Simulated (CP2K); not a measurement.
# One base run on Tl3Si (P1, 4 atoms in the cell) and variants with one or two settings moved

```
CELL_PARAMETERS angstrom
      4.78374     0.00000     0.00000
      0.00000     4.78374     0.00000
      0.00000     0.00000     4.78374
ATOMIC_POSITIONS crystal
  Tl 0.98724 0.51216 0.50545
  Tl 0.48297 0.99737 0.49068
  Tl 0.52056 0.50302 0.01453
  Si 0.00922 0.98745 0.98934
```

Base run A: PBEsol, GPW, DZVP-MOLOPT-SR-GTH basis, GTH-PBE potentials (GTH_POTENTIALS) in CP2K, self-consistent single point.

Its settings: CUTOFF = 500 Ry; REL_CUTOFF = 40 Ry; SMEAR/METHOD = FERMI_DIRAC; ELECTRONIC_TEMPERATURE = 1160.45 K; KPOINTS/SCHEME = MONKHORST-PACK 5 5 5; XC_FUNCTIONAL = PBE:PBESOL; Tl/BASIS_SET = DZVP-MOLOPT-SR-GTH; Tl/POTENTIAL = GTH-PBE-q13; Si/BASIS_SET = DZVP-MOLOPT-SR-GTH; Si/POTENTIAL = GTH-PBE-q4; METHOD = GPW; EPS_DEFAULT = 1e-10; NGRIDS = 5; SCF_GUESS = ATOMIC; EPS_SCF = 1e-07; MAX_SCF = 100; ADDED_MOS = 8; MIXING/METHOD = BROYDEN_MIXING; MIXING/ALPHA = 0.3; MIXING/NBUFFER = 8.

The starting cell comes from a database of computed structures (which also holds hypothetical and non-ambient phases and stackings), without a prior relaxation at this level. Its atoms were displaced at random from the sites of space group no. 221. Values carry the incompleteness of an atom-centred basis. The potentials were made for another functional than the one used.

ΔF is the free energy per atom less that of run A. A dash stands where there is no value to compare (another energy zero or no entropy term, no result, no spin, no clean gap, or a mesh too coarse for one). Total energies depend on the potentials, the functional and any Hubbard or dispersion term, so they are compared only between runs that share all of them.

Runs:
- B: ADDED_MOS: 8 → 64
- C: CUTOFF: 500 Ry → 400 Ry
- D: lattice scaled by 1.015
- E: EPS_SCF: 1e-07 → 0.1
- F: 2 x 2 x 1 supercell, mesh divided and rounded up; ADDED_MOS: 8 → 27; KPOINTS/SCHEME: MONKHORST-PACK 5 5 5 → MONKHORST-PACK 3 3 5
- G: FULL_GRID: default → T
- H: PAIR_POTENTIAL/TYPE: default → DFTD3; REFERENCE_FUNCTIONAL: default → PBEsol; R_CUTOFF: default → 15 angstrom [PBEsol-D3(0)]
- I: MIXING/NBUFFER: 8 → 2
- J: REL_CUTOFF: 40 Ry → 20 Ry
- K: Tl/BASIS_SET: DZVP-MOLOPT-SR-GTH → DZVP-MOLOPT-PBE-GTH-q13; Si/BASIS_SET: DZVP-MOLOPT-SR-GTH → DZVP-MOLOPT-PBE-GTH-q4
- L: EPS_SCF: 1e-07 → 1e-08

```csv
run,ΔF (meV/atom),pressure (GPa),largest force (eV/Å),k-points,valence electrons
A,0.00,-1.67,0.266,63,43
B,0.00,-1.67,0.266,63,43
C,0.03,-1.67,0.266,63,43
D,18.6,-3.04,0.224,63,43
E,18.6,-1.96,0.267,63,43
F,-2.3,-1.63,0.285,23,172
G,0.00,-1.67,0.266,125,43
H,–,-2.65,0.254,63,43
I,0.00,-1.67,0.266,63,43
J,-0.27,-1.63,0.254,63,43
K,–,-2.13,0.259,63,43
L,0.00,-1.67,0.266,63,43
```

Run K against A: The pressure goes from -1.67 to -2.13 GPa and the largest force hardly changes (0.266 to 0.259 eV/Å).

Run D against A: The free energy rises by 18.6 meV/atom, the pressure goes from -1.67 to -3.04 GPa and the largest force goes from 0.266 to 0.224 eV/Å.
